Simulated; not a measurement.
```xyz
32
Lattice="7.5910 0.0000 0.0000 0.0000 7.1544 0.0000 0.0000 0.0000 18.4762" Properties=species:S:1:pos:R:3 pbc="T T T"
Cd    -0.0776     0.0423     0.0899
Se     0.0541     2.7084     0.0480
Cd     5.1382     3.6195     0.0899
Se     5.0066     6.2857     0.0480
Cd     3.7559     0.0359     2.2415
Se     3.8284     2.7200     2.2477
Cd     1.3048     3.6132     2.2415
Se     1.2322     6.2972     2.2477
Cd    -0.0302     0.0393     4.4362
Se     0.0288     2.7269     4.4362
Cd     5.0908     3.6165     4.4362
Se     5.0319     6.3041     4.4362
Cd     3.7559     0.0359     6.6308
Se     3.8284     2.7200     6.6246
Cd     1.3048     3.6132     6.6308
Se     1.2322     6.2972     6.6246
Cd    -0.0776     0.0423     8.7825
Se     0.0541     2.7084     8.8243
Cd     5.1382     3.6195     8.7825
Se     5.0066     6.2857     8.8243
Cd     3.8274    -0.1215    11.1187
Te     3.9432     2.6920    11.1825
Cd     1.2332     3.4557    11.1187
Te     1.1175     6.2692    11.1825
Cd    -0.0188    -0.1000    13.6743
Te     0.1829     2.6999    13.6743
Cd     5.0795     3.4772    13.6743
Te     4.8778     6.2772    13.6743
Cd     3.8274    -0.1215    16.2299
Te     3.9432     2.6920    16.1660
Cd     1.2332     3.4557    16.2299
Te     1.1175     6.2692    16.1660
```

All values below come from PBE (plane waves to 420 eV, PAW). No spin–orbit coupling; with elements this heavy it can move edges by tenths of an eV. Its k-point mesh 3×4×2, Fermi–Dirac width 0.01 eV.

Problem. This cell holds two materials in layers. Name them, and give its gap.

Solution. A (11-20) superlattice of 5 layers of CdSe and 3 of CdTe (both in the wurtzite type), in-plane lattice that of CdSe; the cell holds Cd16Se10Te6 (CdTe held in this type, which need not be the stable form).
- strain of bulk CdTe held on this lattice, in plane and along the normal = -6.24 and -6.67 %, then +7.69 %
- PBE gap of the superlattice over the mesh and listed points off it = 0.43 eV
